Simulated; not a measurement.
A thermal frame of Si2W, cell Si36W18, held well above this temperature first, below the measured melting point of 2433 K (tabulated, unchecked) (supercooled) [in the run: it was liquid; mean temperature 2191 K (target 2190 K); density 7.69 g/cm³, volume +28 % from the start crystal's; mean pressure -1.1 GPa against a target of 0], from MD with PBE at 2190 K. Level of theory: r2SCAN (plane waves, PAW).

- plane-wave cutoff: 500 eV
- k-points: 2x2x2 mesh shifted by half a step
- Fermi-Dirac width: 0.189 eV
- spin: not polarised; no spin-orbit coupling

A check of the k-sampling: on the last frame of the same run a denser mesh moved the PBE forces by 0.021 eV/Å rms, the static pressure by -0.01 GPa and the free energy by 0 meV/atom.

```xyz
54
Lattice="10.4690 0.0000 0.0000 0.0000 10.4690 0.0000 0.0000 0.0000 8.5121" Properties=species:S:1:pos:R:3 pbc="T T T"
Si    -2.5708     1.3807    -3.8583
Si     1.8063     1.1747     7.6044
Si    -6.4622     4.4033     2.0944
Si     2.5593     3.7153     6.2979
W     -0.2884     0.9742    -2.6022
W      0.9762     5.0978     0.0894
Si     2.2673    11.9687    -3.2383
Si     0.7272     9.1822    -0.1448
Si    -4.9896     6.4639     7.8935
Si    -0.2649     1.2407     0.7033
W     -1.5840     5.3100     1.1964
W      6.1525     4.0280    -0.2778
Si     1.8181     3.2716     1.8442
Si    -1.0645     9.5902     2.6705
Si     4.2148     5.1704     5.7512
Si     3.7299    17.2499     1.1943
W      4.7300     6.2237     3.6578
W      2.3711     7.5183     3.6622
Si     6.6756     1.2313     8.0716
Si     1.8401    -0.7992     1.9307
Si     5.3763    -7.8547     6.6869
Si     4.3911     0.2051     9.5084
W      1.6942    -1.3167    -2.2677
W      4.2589     0.2159     6.6037
Si     6.3806     4.9476    -6.2845
Si     7.6236     2.7247     1.4511
Si    -0.4807    -1.4415     5.2365
Si     6.6059     4.3666     4.3885
W      0.4735     1.0567     3.4386
W      5.4943     1.2952     4.4911
Si     0.2557    14.0738    -3.5312
Si     4.1068    12.4036     2.6771
Si     1.8427     6.3204    -1.9887
Si     9.8942     3.1090    10.9771
W      4.6378     7.7735    -2.5679
W      3.4453    10.0375     3.8246
Si     6.4926     0.1791     2.4434
Si     6.7828    -0.5765     5.5189
Si     8.8189     5.7419     5.6653
Si     8.6641     0.0487     8.0453
W      6.3659    -1.2747     0.2752
W      8.2124     3.4670     6.0453
Si    13.8004     8.6395    -0.4691
Si    11.1001     6.7187    -6.4089
Si     7.7728     5.8408    -0.7165
Si    10.5701     3.0693     7.6545
W      3.9203     2.9156     0.0246
W      8.7947     8.2012     0.5409
Si     7.0563     7.0297     4.4377
Si     7.0479     7.2177     2.1096
Si     2.3802     5.1613     3.9409
Si    10.1841     6.9353     7.0593
W      9.2579     7.3387    -4.8899
W      7.9470     7.9937     6.5503
```

**Question.** Give the forces on atoms 15, 22, 25, 50, 51, 54 (eV/Å), the static pressure (no kinetic part).

**Answer.** 
| atom | Fx Fy Fz |
|---|---|
| Si15 | 1.073 0.894 0.523 |
| Si22 | -1.048 0.008 -0.497 |
| Si25 | 1.354 -0.919 -1.825 |
| Si50 | 0.109 0.585 -0.442 |
| Si51 | -0.684 -1.640 -0.018 |
| W54 | -0.785 0.813 -0.432 |
static pressure (no kinetic part): -6.77 GPa
